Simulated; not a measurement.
PBE against r2SCAN: InSb, In → Al

Start from InSb in the zinc blende structure (space group F-43m, No. 216; a = 6.6346 Å).

(Cell as relaxed with PBE.)

Levels (PAW): PBE (420 eV, no spin-orbit coupling); r2SCAN (500 eV, without spin-orbit coupling).

Each level relaxes its own structure.

```
base                         PBE       r2SCAN
-------------------  -----------  -----------
volume per atom         36.51 Å³     35.22 Å³
lattice parameter a  12.538 bohr  12.389 bohr
band gap                    zero         zero
```

Now apply this change: Al takes the place of In on all its sites; the structure is relaxed again.

| quantity | PBE | r2SCAN |
|---|---|---|
| lattice parameter a | 11.764 bohr | ___ |
| band gap | 1.24 eV | ___ |
| hole mass (degenerate bands, along [100]) | 0.078, 0.37, 0.37 mₑ (at Γ) | ___ |
| gap character | indirect, Γ → L | ___ |

### Question
Given the PBE results, estimate those of r2SCAN.

### Answer

- lattice parameter a, r2SCAN: 11.674 bohr
- band gap, r2SCAN: 1.51 eV
- hole mass (degenerate bands, along [100]), r2SCAN: 0.11, 0.35, 0.35 mₑ (at Γ)
- gap character, r2SCAN: indirect, Γ → Γ–X (85 % along)

PBE's lattice parameter a lies 0.0906 bohr above r2SCAN's (0.8 %); PBE's band gap lies 0.27 eV below r2SCAN's; they disagree on the gap character. Neither level is exact; r2SCAN is the comparison here, not a measurement.

Spin-orbit coupling, missing from the scalar runs, can matter with Sb. Masses are band curvatures over ±0.01 Å⁻¹ around the edge. Whether these cells are dynamically stable was not tested. All final runs are without spin polarisation. Gaps under 0.05 eV, about the width of the smearing, are given as zero. A zero or small gap of InSb can be the functional's error rather than a property of the material.
